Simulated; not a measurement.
Results of G0W0@PBEsol+SOC (hard PAW, contour deformation, complete-basis limit, spin–orbit shift from PBEsol) for BaF2 (P6₃/mmc, No. 194, 6 atoms in the cell; start mp-8644; a measured phase of this formula has another space group).

Run with largest k mesh 6×6×4 (not extrapolated in the mesh).

Cell (relaxed with PBEsol):

```xyz
6
Lattice="4.3577 0.0000 0.0000 -2.1788 3.7738 0.0000 0.0000 0.0000 5.9993" Properties=species:S:1:pos:R:3 pbc="T T T"
Ba     0.0000     2.5159     1.4998
Ba     2.1788     1.2579     4.4995
F      0.0000     0.0000     2.9996
F      0.0000     0.0000     0.0000
F      2.1788     1.2579     1.4998
F      0.0000     2.5159     4.4995
```

Give the computed band gap.


* **band gap**: 9.56 eV

Note: spin–orbit coupling enters as the shift of the gap found with a semilocal functional.

The result took roughly 4 core-hours.

A start named mp-… is a Materials Project structure, which need not be a measured phase.

The program is a quantum-chemistry and plane-wave code.
